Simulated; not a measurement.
Input:

```
Mg2Si
1.0
    0.00000     3.16499     3.19552
    3.16499     0.00000     3.19552
    3.16499     3.16499     0.00000
Mg Si
2 1
Direct
  0.25000   0.25000   0.25000
  0.75000   0.75000   0.75000
  0.00000   0.00000   0.00000
```

These are r2SCAN with spin-orbit coupling, rigid bands (plane waves, PAW) values and carry that method's errors. Condition of this run: uniaxial stress zz = -1 GPa (compression positive) (the target of the relaxation). Geometry: cell and atoms relaxed with r2SCAN, then loaded as said.

Question: What conductivity effective mass do dilute holes have at 300 K?

Answer: 0.39 (x), 0.39 (y), 0.44 (z) mₑ.

Question: What conductivity effective mass do dilute electrons have at 300 K?

Answer: 0.32 (x), 0.32 (y), 0.25 (z) mₑ.

Question: And the band gap?

Answer: 0.41 eV at this level; semilocal functionals usually fall short of the measured gap.

Rigid bands, one relaxation time for all states, no polarons.
